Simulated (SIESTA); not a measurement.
**SIESTA run on La (P-1, 2 atoms in the cell): self-consistent single point**

Method: GGA PBE, numerical atomic orbitals DZP, PseudoDojo PBE standard norm-conserving potentials (rewritten from UPF to PSML) (SIESTA).

The input file:

```
# files in the folder: La.psml (PseudoDojo PBE standard)
SystemName  La
SystemLabel la

NumberOfAtoms                2
NumberOfSpecies              1
%block ChemicalSpeciesLabel
  1 57 La
%endblock ChemicalSpeciesLabel
LatticeConstant              1.0 Ang
%block LatticeVectors
     3.760953000    0.000000000    0.000000000
    -1.880476000    3.257080000    0.000000000
     0.000000000    0.000000000    6.106260000
%endblock LatticeVectors
AtomicCoordinatesFormat      Bohr
%block AtomicCoordinatesAndAtomicSpecies
    -0.034799632    4.111575848    2.870238882  1
     3.588386146    2.043413318    8.668920164  1
%endblock AtomicCoordinatesAndAtomicSpecies

XC.functional                GGA
XC.authors                   PBE
PAO.BasisSize                DZP
PAO.EnergyShift              0.005 Ry
MeshCutoff                   300 Ry
%block kgrid.MonkhorstPack
    8   0   0  0.0
    0   8   0  0.0
    0   0   5  0.0
%endblock kgrid.MonkhorstPack
OccupationFunction           FD
ElectronicTemperature        100.0 meV

MaxSCFIterations             150
SCF.Mixer.Method             Pulay
SCF.Mixer.Weight             0.25
SCF.Mixer.History            8
SCF.DM.Tolerance             1.0E-04
Diag.ParallelOverK           true
WriteForces                  true
Charge.Mulliken              end
```

The program printed (abridged):

```
reinit: Reading from file input.fdf

reinit: System Name: La
reinit: System Label: la

coor:   Atomic-coordinates input format  =     Cartesian coordinates
coor:                                            (in Bohr units)

siesta: Atomic coordinates (Bohr) and species
siesta:     -0.03480   4.11158   2.87024  1        1
siesta:      3.58839   2.04341   8.66892  1        2

siesta: System type = bulk

initatomlists: Number of atoms, orbitals, and projectors:      2    38    64

siesta: ******************** Simulation parameters ****************************
redata: Spin configuration                          = none
redata: Time-Reversal Symmetry                      = T
redata: Number of Atomic Species                    =        1
redata: Mesh Cutoff                                 =   300.0000 Ry
redata: Net charge of the system                    =     0.0000 |e|
redata: Min. number of SCF Iter                     =        0
redata: Max. number of SCF Iter                     =      150
redata: SCF convergence failure will abort job
redata: SCF mix quantity                            = Hamiltonian
redata: Mix DM or H after convergence               =   F
redata: Recompute H after scf cycle                 =   F
redata: Mix DM in first SCF step                    =   T
redata: No kicks to SCF
redata: DM Mixing Weight for Kicks                  =     0.5000
redata: Require Harris convergence for SCF          =   F
redata: Harris energy tolerance for SCF             =     0.000100 eV
redata: Require DM convergence for SCF              =   T
redata: DM tolerance for SCF                        =     0.000100
redata: Require EDM convergence for SCF             =   F
redata: EDM tolerance for SCF                       =     0.001000 eV
redata: Require H convergence for SCF               =   T
redata: Hamiltonian tolerance for SCF               =     0.001000 eV
redata: Require (free) Energy convergence for SCF   =   F
redata: (free) Energy tolerance for SCF             =     0.000100 eV
redata: Using DFT-D3 dispersion                     =   F
redata: Using Saved Data (generic)                  =   F
redata: Method of Calculation                       = Diagonalization
redata: Electronic Temperature                      =  1160.4518 K
redata: Number of TDED substeps                     =        3
redata: Dynamics option                             = Single-point calculation
redata: Save all siesta data in one NC              =   F
redata: ***********************************************************************

%block SCF.Mixers
  Pulay
%endblock SCF.Mixers

%block SCF.Mixer.Pulay
  # Mixing method
  method pulay
  variant stable

  # Mixing options
  weight 0.2500
  weight.linear 0.2500
  history 8
%endblock SCF.Mixer.Pulay

DM_history_depth set to one: no extrapolation allowed by default for geometry relaxation
Size of DM history Fstack: 1
Total number of electrons:    22.000000
Total ionic charge:    22.000000

* ProcessorY, Blocksize:    1  39

* Orbital distribution balance (max,min):    38    38

k-point displ. along   1 input, could be:     0.00    0.50
k-point displ. along   2 input, could be:     0.00    0.50
 Kpoints in:          192 . Kpoints trimmed:          168

siesta: k-grid: Number of k-points = 168
siesta: k-points from Monkhorst-Pack grid
siesta: k-cutoff (effective) =    15.044 Ang
siesta: k-point supercell and displacements
siesta: k-grid:     8     0     0      0.000
siesta: k-grid:     0     8     0      0.000
siesta: k-grid:     0     0     5      0.000

diag: Algorithm                                     = D&C
diag: Parallel over k                               =   F
diag: Use parallel 2D distribution                  =   F
diag: Parallel block-size                           = 39
diag: Parallel distribution                         =     1 x     1
diag: Used triangular part                          = Lower
diag: Absolute tolerance                            =  0.100E-15
diag: Orthogonalization factor                      =  0.100E-05
diag: Memory factor                                 =  1.0000

superc: Internal auxiliary supercell:     7 x     7 x     5  =     245
superc: Number of atoms, orbitals, and projectors:    490   9310  15680

                        Single-point calculation

superc: Internal auxiliary supercell:     7 x     7 x     5  =     245
superc: Number of atoms, orbitals, and projectors:    490   9310  15680

outcell: Unit cell vectors (Ang):
        3.760953    0.000000    0.000000
       -1.880476    3.257080    0.000000
        0.000000    0.000000    6.106260

outcell: Cell vector modules (Ang)   :    3.760953    3.760952    6.106260
outcell: Cell angles (23,13,12) (deg):     90.0000     90.0000    120.0000
outcell: Cell volume (Ang**3)        :     74.8000
new_DM -- step:     1
Initializing Density Matrix...

Attempting to read DM from file... Failed...
DM filled with atomic data:

InitMesh: MESH = 36 x 36 x 64 = 82944
InitMesh: Mesh cutoff (required, used) =   300.000   303.607 Ry

stepf: Fermi-Dirac step function

        iscf     Eharris(eV)        E_KS(eV)     FreeEng(eV)     dDmax    Ef(eV) dHmax(eV)
   scf:    1    -1896.150460    -1909.378763    -1909.489011  1.687753 -5.343901  1.346298
   scf:    2    -1909.515742    -1909.450052    -1909.561582  0.049918 -5.397987  0.858767
   scf:    3    -1909.530346    -1909.496966    -1909.610461  0.080593 -5.487784  0.047181
   scf:    4    -1909.497221    -1909.497145    -1909.610733  0.004548 -5.491309  0.005262
   scf:    5    -1909.497357    -1909.497256    -1909.610774  0.002058 -5.488376  0.001091
   scf:    6    -1909.497268    -1909.497262    -1909.610775  0.000285 -5.487979  0.001440
   scf:    7    -1909.497260    -1909.497261    -1909.610775  0.000175 -5.487966  0.000200
   scf:    8    -1909.497259    -1909.497260    -1909.610775  0.000029 -5.487960  0.000008

SCF Convergence by DM+H criterion
max |DM_out - DM_in|         :     0.0000291721
max |H_out - H_in|      (eV) :     0.0000076779
SCF cycle converged after 8 iterations

Using DM_out to compute the final energy and forces

siesta: E_KS(eV) =            -1909.4973

siesta: E_KS - E_eggbox =     -1909.4973

siesta: Atomic forces (eV/Ang):
     1    0.004170   -0.002446    0.038061
     2   -0.004170    0.002446   -0.038061
   Tot   -0.000000   -0.000000   -0.000000
   Max    0.038061
   Res    0.022151    sqrt( Sum f_i^2 / 3N )
   Max    0.038061    constrained

Stress tensor Voigt[x,y,z,yz,xz,xy] (kbar):      -24.20      -24.51      -28.04       -0.23        0.11       -0.71
(Free)E + p*V (eV/cell)    -1908.4164
Target enthalpy (eV/cell)    -1909.6108

siesta: Program's energy decomposition (eV):
siesta: Ebs     =      -459.354738
siesta: Eions   =      2727.937544
siesta: Ena     =       597.119473
siesta: Ekin    =       438.525292
siesta: Enl     =       216.332545
siesta: Eso     =         0.000000
siesta: Edftu   =         0.000000
siesta: DEna    =        20.153685
siesta: DUscf   =         0.238840
siesta: DUext   =         0.000000
siesta: Ex      =      -414.829709
siesta: Ec      =       -39.099842
siesta: Exc     =      -453.929551
siesta: Eharris =     -1909.497259
siesta: Etot    =     -1909.497260
siesta: FreeEng =     -1909.610775

siesta: Stress tensor (static) (eV/Ang**3):
siesta:    -0.015104   -0.000445    0.000071
siesta:    -0.000445   -0.015295   -0.000142
siesta:     0.000071   -0.000142   -0.017503

siesta: Cell volume =         74.800005 Ang**3

siesta: Pressure (static):
siesta:                Solid            Molecule  Units
siesta:           0.00017391          0.00018009  Ry/Bohr**3
siesta:           0.01596740          0.01653543  eV/Ang**3
siesta:          25.58260203         26.49267405  kBar

mulliken: Atomic and Orbital Populations:

Species: La
Atom  Qatom  Qorb
               5s      6s      6s      5py     5pz     5px     6py     6pz
               6px     5dxy    5dyz    5dz2    5dxz    5dx2-y2 5dxy    5dyz
               5dz2    5dxz    5dx2-y2
   1 11.000   1.813   0.295   0.238   1.907   1.907   1.907   0.212   0.211
              0.212   0.514   0.490   0.559   0.492   0.513  -0.055  -0.047

             -0.067  -0.048  -0.054
   2 11.000   1.813   0.295   0.238   1.907   1.907   1.907   0.212   0.211
              0.212   0.514   0.490   0.559   0.492   0.513  -0.055  -0.047

             -0.067  -0.048  -0.054

mulliken: Qtot =       22.000

Mulliken Atomic Populations:
Atom #   charge [q] valence [e]  Species
     1    -0.000000   11.000000  La
     2     0.000000   11.000000  La
 Total     0.000000
```

The run converged in 8 iterations.

The starting cell was generated: these elements placed on a structure prototype, without a prior relaxation; it need not be a known phase or ordering of this composition. Its atoms were displaced at random from the sites of space group no. 194. Values carry the incompleteness of an atom-centred basis.
